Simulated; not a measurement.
**A constructed model of the (111)A surface of zinc-blende AlP (in the relaxation 1 P–P bonds broke), Al-terminated, 2x2 P adatom at T4 (bottom of the slab: 3 H on 4 bottom sites)**

The numbers are results of PBE (plane waves to 420 eV, PAW), not measurements.

Model: 44-atom slab, 16.4 Å thick at the start with caps and adatoms, 3x3x1 mesh, Fermi-Dirac 0.025 eV, dipole correction, 8 atoms held, the rest relaxed; start symmetry kept, larger cells not searched; no spin, no spin-orbit, no U. In PBE it lies 0.04 eV a 1x1 cell over the lowest computed structure of the same composition (2x2 P adatom at H3).

```
Quantity                                                                         Result
-----------------------------------------------  --------------------------------------
gap of the slab on its k-mesh                                                   0.65 eV
highest filled level below the top vacuum level                                 5.33 eV
energy released by relaxation                                                   2.61 eV
cost                                             about 16 core-minutes (a rough figure)
```
